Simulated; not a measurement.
For BeO in the wurtzite structure at 825 K, quasi-harmonic lattice dynamics with the program, PBEsol functional, plane-wave PAW gives a volume expansion coefficient α_V = 29.92 × 10⁻⁶ K⁻¹, an isothermal bulk modulus B_T = 194.9 GPa, a molar volume V_m = 8.510 cm³/mol and C_V = 45.30 J/(mol K). Dynamical quadrupoles are not included, which affects long acoustic waves in this non-centrosymmetric crystal.

Problem. Work out the Grüneisen parameter, C_P and the adiabatic bulk modulus.

Solution. γ = α_V B_T V_m / C_V = 1.10. C_P − C_V = α_V² B_T V_m T = 1.22 J/(mol K), so C_P = 46.53 J/(mol K). B_S = B_T C_P/C_V = B_T (1 + α_V γ T) = 200.1 GPa.
